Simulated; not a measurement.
The parent structure is BeS in the zinc blende structure (space group F-43m, No. 216; a = 4.876 Å).

All numbers come from PBE, scalar-relativistic without spin-orbit coupling.

Base values:

| Quantity | Value |
|---|---|
| Width of the top valence band | 3.27 eV |
| Hole mass | 0.34, 0.57, 0.57 mₑ (at Γ) |
| Smallest direct gap | 5.61 eV |
| Electron mass | 0.84 mₑ along k, 0.29 mₑ across (at X) |

One thing is altered: the cell is scaled by 1.0150 in all directions; the atoms relax in the strained cell.

Question: Predict the new width of the top valence band, hole mass, smallest direct gap, mean deformation potential ΔEg/Δln V of the fundamental gap (indirect, Γ to X) and electron mass.

Answer: The width of the top valence band shrinks by 0.20 eV (3.27 eV → 3.07 eV); the hole mass (degenerate bands, along [100]) goes from 0.34, 0.57, 0.57 mₑ (at Γ) to 0.33, 0.60, 0.60 mₑ (at Γ); the smallest direct gap decreases by 0.23 eV to 5.38 eV; the mean deformation potential ΔEg/Δln V of the fundamental gap (indirect, Γ to X) amounts to +2.1 eV, so this gap widens while the direct one shrinks; the electron mass changes from 0.84 mₑ along k, 0.29 mₑ across (at X) to 0.86 mₑ along k, 0.30 mₑ across (at X).

Masses are band curvatures over ±0.01 Å⁻¹ around the edge. Along k means along the line from Γ to the band edge. Whether these cells are dynamically stable was not tested.
